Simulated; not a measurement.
Input for TiSe2 on WTe2 (WTe2 trigonal-prismatic (1H), a metastable form; TiSe2 octahedral (1T); facing atoms over hollows or bridges; layers strained to one cell):

Input:
```yaml
crystal:
  lattice:
    - [3.510164247, 0.0, 0.0]
    - [-1.755082124, 3.039891409, 0.0]
    - [0.0, 0.0, 27.82]
  atoms:
    - { symbol: Te, position: [0.6666667, 0.3333333, 0.3235083] }
    - { symbol: W, position: [0.3333333, 0.6666667, 0.3885694] }
    - { symbol: Te, position: [0.6666667, 0.3333333, 0.4536305] }
    - { symbol: Se, position: [0.0, 0.0, 0.5650611] }
    - { symbol: Ti, position: [0.6666667, 0.3333333, 0.6207764] }
    - { symbol: Se, position: [0.3333333, 0.6666667, 0.6764917] }
  symmetry: { detect: true }
basis:
  ecutwfc: 420
  ecutrho_ratio: 4
  xc_grid: 2
kpoints:
  mp_grid: { grid: [15, 15, 1] }
hamiltonian:
  xc: pbe
  dispersion: d3bj
  pseudopotentials: { kind: paw }
scf:
  n_extra_bands: 19
  occupations: { method: fermi_dirac, width: 0.05 }
output:
  forces: true
  eigenstates:
    kpoints:
      - [0.0, 0.0, 0]
      - [0.333333, 0.333333, 0]
      - [-0.5, 0.0, 0]
      - [0.166667, 0.166667, 0]
    e_range: [-3, 3.5]
    localisation: true
efield:
  axis: 3
  dipole_correction: true
relax:
  f_tol: 0.012
  max_steps: 80
```

Computed with PBE+D3(BJ) (plane waves to 420 eV, PAW). No spin–orbit coupling; the runs are not spin-polarised. Its k-point mesh 15×15×1, Fermi–Dirac width 0.05 eV. A dipole correction is on.

### Question
What does the end of the output print (band table and long remarks left out, numbers rounded to eight decimals)?

### Answer
```
SCF converged after 6 iterations
Free energy (F): -37788.531447 eV
Harris-Foulkes:  -37788.531447 eV  (|F-HF|=5.44e-8)
Internal energy: -37788.519386 eV  (E = F + TS)
E sigma→0 (E₀):  -37788.525416 eV
Entropy (-TS):   -0.012061 eV (-2.010 meV/atom)
Fermi energy:    2.699948 eV
Dipole field:    D = -0.022268 V/Å  (p = -0.036531 e·Å, saw-weighted, corrected)
Work function:   Φ+ = 5.3131 eV   Φ− = 4.6936 eV
Levels:          The Fermi level and band energies are counted from a zero that moves with the ramp; work functions are not
--- Per-component energies (eV) ---
  E_band       = -2291.978196
  E_kinetic    = 1323.182116
  E_local      = -106548.455329  (includes V_loc(G=0)·N_el)
  E_nonlocal   = -1803.472391
  E_hartree    = 53060.915665
  E_xc         = -823.058153
  E_vxc        = -767.652910  (∫ρ·V_xc dr)
  E_paw        = -22757.288968  (= ΣΔE_a)
  E_vpaw       = -617.493436  (= ΣTr[D̂ρ^β])
  E_aug_tail   = -0.001469  (compensation charges beyond the density's cutoff)
  E_efield     = 0.000407  (sawtooth field / dipole correction)
  E_vefield    = 0.115885  (∫n·V_field dr)
  E_ewald      = 39762.124952
  E_disp       = -2.466216  (pairwise vdW)
  E_smearing   = -0.012061  (= −TS)
  E_closure    = 0.000000  (closes the sum)
  Σ components = -37788.531447   (vs F -37788.531447, Δ=0.00e0)
--- Forces (eV/Å), atoms counted from 1 ---
  atom   1  Te     0.00000000    0.00000000     0.00370372
  atom   2  W     0.00000000     0.00000000    -0.00109210
  atom   3  Te    0.00000000     0.00000000     0.00181324
  atom   4  Se     0.00000000     0.00000000     0.00416668
  atom   5  Ti    0.00000000    0.00000000    -0.00193777
  atom   6  Se     0.00000000    0.00000000    -0.00656064
  max |Σ_I F_I| component: 9.31e-5 eV/Å
--- Relaxed structure (4 steps of the walk, 3 accepted, 0 SCFs on fresh bases) ---
  F+E_penalty+E_count = -37788.53144652 eV   max|allowed force component| = 6.576e-3 eV/Å
  atoms:
    - { symbol: Te, position: [0.66666667, 0.33333333, 0.32171737] }
    - { symbol: W, position: [0.33333333, 0.66666667, 0.38731689] }
    - { symbol: Te, position: [0.66666667, 0.33333333, 0.45286830] }
    - { symbol: Se, position: [0.0, 0.0, 0.56623406] }
    - { symbol: Ti, position: [0.66666667, 0.33333333, 0.62205388] }
    - { symbol: Se, position: [0.33333333, 0.66666667, 0.67784691] }
```

Cost: around 4 core-minutes (rough).
